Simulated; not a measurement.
A geometry from early in the relaxation of the (101) surface of tetragonal CuAl2 in its 1x1 cell (cut with top plane Cu, bottom plane Cu), outermost plane spacing 0.35 Å in the ideal cut (one of several cuts of this face), with 1 Cu a cell over the bulk's ratio.

```xyz
16
Lattice="4.9273 0.0000 0.0000 1.2095 4.7766 0.0000 0.0000 0.0000 26.0000" Properties=species:S:1:pos:R:3 pbc="T T T"
Cu     0.5781     0.3910     8.3249
Al     4.2866     4.5282     8.7134
Al     4.2652     2.0756     9.8040
Cu     1.7980     1.3872    10.1815
Al     1.7364     3.9277    10.5126
Al     4.3064     4.5692    11.7070
Cu     3.0234     2.3425    12.0617
Al     0.5531     1.6476    12.4027
Al     1.7764     4.0008    13.5973
Cu     4.2335     3.3059    13.9383
Al     2.9505     1.0792    14.2930
Al     0.5931     1.7207    15.4874
Cu     5.4588     4.2612    15.8185
Al     2.9917     3.5728    16.1961
Al     2.9702     1.1202    17.2866
Cu     0.5420     0.4808    17.6750
```

Slab: 16 atoms, Al10Cu6, 9.5 Å thick at the start (thin: gaps and levels are the slab's own); k 8x8x1, smearing 0.1 eV, dipole-corrected; one frame; symmetry of the start imposed; no spin, no spin-orbit, no U.

Q: Which twelve of the free atoms feel the largest forces in PBE, and what are these forces?

A: 

```tsv
atom	Fx (eV/Å)	Fy	Fz
Cu1	-0.19	-0.12	0.21
Cu16	0.19	0.12	-0.21
Al2	0.12	0.06	0.07
Al15	-0.12	-0.06	-0.07
Al3	0.05	-0.02	-0.11
Al5	0.04	-0.05	-0.12
Al12	-0.04	0.05	0.12
Al14	-0.05	0.03	0.11
Cu7	0.01	-0.02	0.09
Cu10	-0.01	0.02	-0.09
Al6	-0.01	0.06	0.05
Al11	0.01	-0.06	-0.05
```
